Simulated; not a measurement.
Terminations of the (100) surface of fcc Cu, measured from the surface 'clean 1x1'. Atoms come from or go to: Al: fcc Al, Au: fcc Au, Cr: bcc Cr, antiferromagnetic, Cu: fcc Cu, F: ½ F2(g), Ge: germanium, Ni: fcc Ni, ferromagnetic, Pb: fcc Pb, Rh: fcc Rh, Ru: hcp Ru. ΔE is the energy of forming the row's surface from that one (negative: more stable at these reservoirs); the vacuum level's shift is aligned on the shared bottom. No zero-point or thermal terms. These are constructed structures in small cells; real faces may alloy, dewet or reconstruct in larger ones, and not all known structures of the face are among them. Slabs of six planes, plus any added layer, Fermi-Dirac smearing of 0.1 eV. Bottom of the slabs: a bare face, its two planes held. Relaxed from the named starts with such symmetry as they have, on meshes of like density; energies extrapolated to zero smearing; no spin-orbit coupling, no U. Spin-polarised runs, if any, are marked in brackets, and their order is one that fits the cell; the others ran without spin. A dash marks a value that is undefined for that row (no clear gap, or no work function of a gapped slab) or was not read reliably on its mesh.

All values below come from PBE (plane waves to 420 eV, PAW).

```csv
surface,atoms added per 1x1,ΔE per 1x1 (eV),shift of the vacuum level (eV),work function (eV)
a layer of Al in place of the third plane,"+1 Al, -1 Cu",-0.20,0.02,4.49
"c(2x2) layer of F, one a cell, on the site that continues the host's stacking",+0.5 F,___,1.59,6.15
a pseudomorphic layer of Ru in the host's stacking,+1 Ru,___,0.69,5.21
"c(2x2) surface alloy, Pb on one Cu site of the top plane","-0.5 Cu, +0.5 Pb",-0.27,-0.79,3.75
a layer of Au in place of the second plane,"+1 Au, -1 Cu",0.37,0.23,4.76
a pseudomorphic layer of Ge in the host's stacking,+1 Ge,-0.19,-0.22,4.33
a layer of Al in place of the second plane,"+1 Al, -1 Cu",-0.27,0.06,4.63
"a pseudomorphic layer of Cr in the host's stacking [spin start, but all moments were lost: a non-magnetic state, so ΔE is likely too high, as a magnetic Cr layer should lie lower]",+1 Cr,1.34,0.55,5.04
"a pseudomorphic layer of Ni in the host's stacking [spin, 0.5 μB a cell]",+1 Ni,___,0.36,4.90
a layer of Ge in place of the third plane,"-1 Cu, +1 Ge",___,0.14,4.59
a pseudomorphic layer of Rh in the host's stacking,+1 Rh,0.49,0.69,5.22
"c(2x2) surface alloy, Au on one Cu site of the top plane","+0.5 Au, -0.5 Cu",___,0.35,4.86
```

Question: Fill in the missing entries.

Answer: 
- c(2x2) layer of F, one a cell, on the site that continues the host's stacking, ΔE per 1x1 (eV): -1.38
- a pseudomorphic layer of Ru in the host's stacking, ΔE per 1x1 (eV): 1.00
- a pseudomorphic layer of Ni in the host's stacking [spin, 0.5 μB a cell], ΔE per 1x1 (eV): 0.42
- a layer of Ge in place of the third plane, ΔE per 1x1 (eV): 0.58
- c(2x2) surface alloy, Au on one Cu site of the top plane, ΔE per 1x1 (eV): -0.21
